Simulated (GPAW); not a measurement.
Several settings converged on a (001) slab of NaCl (cut from a parent of space group no. 225; 4 atoms in the cell)

```
NaCl
1.0
    4.00005     0.00000     0.00000
   -4.00005     4.00005     0.00000
    0.00000     0.00000    16.82850
Cl Na
2 2
Cartesian
 -2.00002   2.00002   9.82850
  0.00000   0.00000   7.00000
  0.00000   0.00000   9.82850
 -2.00002   2.00002   7.00000
```

Base method: PBE, GPAW PAW datasets PBE (gpaw-data 1.0.1) (plane waves; GPAW).

Base settings: mode = pw; ecut = 850 eV; xc = PBE; kpts = 4 4 1; mesh shift (steps) = 0 0 0; occupations.name = fermi-dirac; occupations.width = 0.01 eV; nbands = -10; symmetry.symmorphic = false; symmetry.tolerance = 0.0005.

The count of work is k-points × plane waves × bands × iterations; it is no time. Core times come from one kind of shared machine, to one figure; runs under 30 s give none.

**The vacuum**

Moved along: nbands, convergence.bands.

The mesh stays at the base's, so the ladder's end is converged at best in this setting alone.

Only quantities that move along the ladder and can be compared are tabulated.

```csv
vacuum between outermost atoms (Å),free energy less the last step's (meV/atom),largest difference of a force vector from the last step's (eV/Å),count of work / last,core time / last (rough)
3.0,-38.23,0.225,0.11,–
5.0,-3.97,0.019,0.19,0.2
7.0,-0.12,0.007,0.26,0.3
10.0,0.01,0.004,0.32,0.3
14.0,0.00,0.004,0.45,0.4
30.0,0.00,0.000,1.0,1
```

Smallest vacuum between outermost atoms (Å) that holds the forces within 0.02 eV/Å of the last step, with all finer ones: 5.0, at 0.19 of the last step's count of work and about 0.2 of the last step's time; the step before is off by 0.22 eV/Å.

Smallest vacuum between outermost atoms (Å) that holds the free energy within 1 meV/atom of the last step, with all finer ones: 7.0, at 0.26 of the last step's count of work and about 0.3 of the last step's time; the step before is off by 4.0 meV/atom.

**The k-point mesh**

Moved along: nbands, convergence.bands.

Only quantities that move along the ladder and can be compared are tabulated.

| kpts | free energy less the last step's (meV/atom) | largest difference of a force vector from the last step's (eV/Å) | count of work / last | core time / last (rough) |
|---|---|---|---|---|
| 2 2 1 | 47.61 | 0.021 | 0.092 | 0.1 |
| 4 4 1 | 0.37 | 0.002 | 0.21 | 0.3 |
| 5 5 1 | 0.04 | 0.005 | 0.30 | 0.3 |
| 7 7 1 | 0.00 | 0.002 | 0.45 | 0.5 |
| 10 10 1 | 0.00 | 0.000 | 1.0 | 1 |

Coarsest kpts that holds the free energy within 2 meV/atom of the last step, with all finer ones: 4 4 1, at 0.21 of the last step's count of work and about 0.3 of the last step's time; the step before is off by 48 meV/atom.

**The plane-wave cutoff**

Moved along: nbands, convergence.bands.

The mesh stays at the base's, so the ladder's end is converged at best in this setting alone.

Only quantities that move along the ladder and can be compared are tabulated.

```csv
ecut,free energy less the last step's (meV/atom),largest difference of a force vector from the last step's (eV/Å),count of work / last,core time / last (rough)
425 eV,16.08,0.004,0.15,0.1
510 eV,8.12,0.018,0.19,0.1
595 eV,3.94,0.008,0.26,0.2
850 eV,1.16,0.012,0.38,0.3
1020 eV,0.49,0.001,0.49,0.5
1700 eV,0.00,0.000,1.0,1
```

Coarsest ecut that holds the forces within 0.005 eV/Å of the last step, with all finer ones: 1020 eV; the step before is off by 0.012 eV/Å.

Coarsest ecut that holds the free energy within 5 meV/atom of the last step, with all finer ones: 595 eV, at 0.26 of the last step's count of work and about 0.2 of the last step's time; the step before is off by 8.1 meV/atom.

On the base run: the starting cell has typed, rounded lattice constants, without a prior relaxation at this level. The slab is cut from that crystal, and its faces are unrelaxed. Its lattice was rescaled by up to half a per cent. Spin polarisation is off, which suits this closed-shell, non-polar face.
